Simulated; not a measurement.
The parent structure is Ta in the bcc (W type) structure (space group Im-3m, No. 229; a = 3.305 Å).

The other end (x = 1) is V in the bcc (W type) structure (space group Im-3m, No. 229): 13.27 Å³/atom, gap zero.

Level of theory: r2SCAN (plane waves to 500 eV, PAW, spin-orbit coupling left out).

Before the change:

Magnetic state: not spin-polarised
Largest site moment: 0.00 μB
Shortest interatomic distance: 2.862 Å

It is then changed as follows: V replaces 33.3 % of the Ta, ordered in a cell of 3 atoms (starting symmetry P-3m1) and fully relaxed.

Starting cell:

```xyz
3
Lattice="-1.6023 1.6023 1.6023 -3.2046 -3.2046 0.0000 3.2046 0.0000 3.2046" Properties=species:S:1:pos:R:3 pbc="T T T"
Ta     0.0000     0.0000     0.0000
V      0.0000     0.0000     3.2046
Ta    -1.6023    -1.6023     1.6023
```

**Question.** What does the calculation give for the mixing energy, magnetic state, largest site moment and shortest interatomic distance after the change?

**Answer.** The mixing energy is +0.04 eV/atom (to 0.01 eV only: unlike meshes or grids); the magnetic state changes from not spin-polarised to ferrimagnetic (small moments of about 0.2 μB on Ta, opposed to that on V); the largest site moment goes from zero to 1.25 μB; the shortest interatomic distance drops by 0.095 Å, from 2.862 Å to 2.767 Å.

Real Ta–V alloys are not magnetically ordered: r2SCAN tends to overstate magnetism in metals, so the moment is this level's result for this ordered cell, not a property of the alloy. Other magnetic orders were not ruled out. These are small ordered cells, not random alloys; other orderings at the same x differ. Whether these cells are dynamically stable was not tested. Starting moments died away, wholly or in part, for Ta → V; another magnetic solution may exist. Spin-polarised in the final run: Ta2V; the other runs are not.

The program is an electronic-structure code.
